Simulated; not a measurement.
Given:

```
SrTiO3
1.0
    3.89585     0.01145     0.01145
    0.01145     3.89585     0.01145
    0.01145     0.01145     3.89585
Sr Ti O
1 1 3
Cartesian
  0.00000   0.00000   0.00000
  1.95937   1.95937   1.95937
  1.95365   0.01145   1.95365
  0.01145   1.95365   1.95365
  1.95365   1.95365   0.01145
```

Method: PBEsol with spin-orbit coupling, rigid bands (plane waves, PAW). Condition of this run: uniaxial stress along [111] of -2 GPa (compression positive) (the target of the relaxation). How the cell was made: cell and atoms relaxed with PBEsol, then loaded as said.

**Question.** Predict the hole conductivity mass (n e² τ/σ) at 300 K, by direction if it differs.

**Answer.** 1.87 mₑ along x, y and z alike; slightly heavier along the stress axis [111].

**Question.** Predict the electron conductivity mass (n e² τ/σ) at 300 K, by direction if it differs.

**Answer.** 0.67 mₑ.

**Question.** And the band gap?

**Answer.** 1.82 eV at this level; semilocal functionals usually fall short of the measured gap.

Rigid bands, one relaxation time for all states, no polarons.
